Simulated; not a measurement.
Take a 16-atom supercell of P in the black-P type structure (space group Cmce, No. 64; a = 3.323 Å, b = 10.194 Å, c = 4.163 Å; layered, stacked along the Cartesian y axis) at its relaxed geometry as the base.

Calculations: PBE-D3(BJ) (PAW, no SOC), earlier PAW set.

Base values:

| Item | Value |
|---|---|
| Pressure | 0.0 GPa |

Now apply this change: one P atom is replaced by Os, atoms relaxed at fixed cell, starting from a slightly rattled geometry.

Question: What does the calculation give for the pressure after the change?

Answer: The pressure hardly moves (0.0 GPa against 0.1 GPa).

Question: What happens to the largest displacement of a host atom from its site in the perfect cell?

Answer: The largest displacement of a host atom from its site in the perfect cell is 0.24 Å.

In so small a cell the defect repeats every few ångströms: this is an ordered compound, not a dilute defect. All final runs are without spin polarisation. The defect cell is not spin-polarised. The D3 term's C6 switches between coordination references near this geometry, which can add small steps to energies.
